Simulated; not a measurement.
CaO under load (space group R-3m), PBE, rigid bands run with an electronic-structure code. Condition of this run: biaxial stress in (111) of -8.8 GPa (compression positive) (the target of the relaxation). Band gap 3.50 eV, N_c = 4.03e19 cm⁻³ and N_v = 3.42e19 cm⁻³ at 300 K, conductivity masses of 0.593 mₑ (electrons) and 1.26 mₑ (holes). Take k_BT = 0.02585 eV.

Problem. What thermal injection velocity √(2k_BT/πm) limits a ballistic channel?

Solution. 6.99e6 cm/s for electrons and 4.79e6 cm/s for holes, a ratio of √(m_h/m_e) = 1.46, for dilute carriers.

Problem. A film of it is 3 nm thick. Estimate the confinement energies in an infinite well.

Solution. ħ²π²/(2m t²) = 0.376 eV·nm²/(m/mₑ × t²) gives 70.5 meV for electrons and 33.2 meV for holes, so the gap would widen to about 3.60 eV. Finite barriers and nonparabolic bands lower this, and with several valleys or bands the heaviest mass along the normal sets the lowest level, not this average.

Problem. Find the intrinsic carrier density and the intrinsic Fermi level.

Solution. n_i = √(N_c N_v) exp(−E_g/2k_BT) = 3.71e19 × exp(−67.69) = 1.5e-10 cm⁻³. The level lies (k_BT/2) ln(N_v/N_c) = -2 meV from mid-gap (positive towards the conduction band). Each 0.1 eV added to the gap lowers n_i by a factor of 6.9.

Rigid bands with the computed gap; masses take one relaxation time for all states. Spin-orbit coupling is left out; where it splits the top of the valence band, N_v and the p-type Seebeck coefficient come out somewhat high without it. Geometry: cell and atoms relaxed with PBEsol.
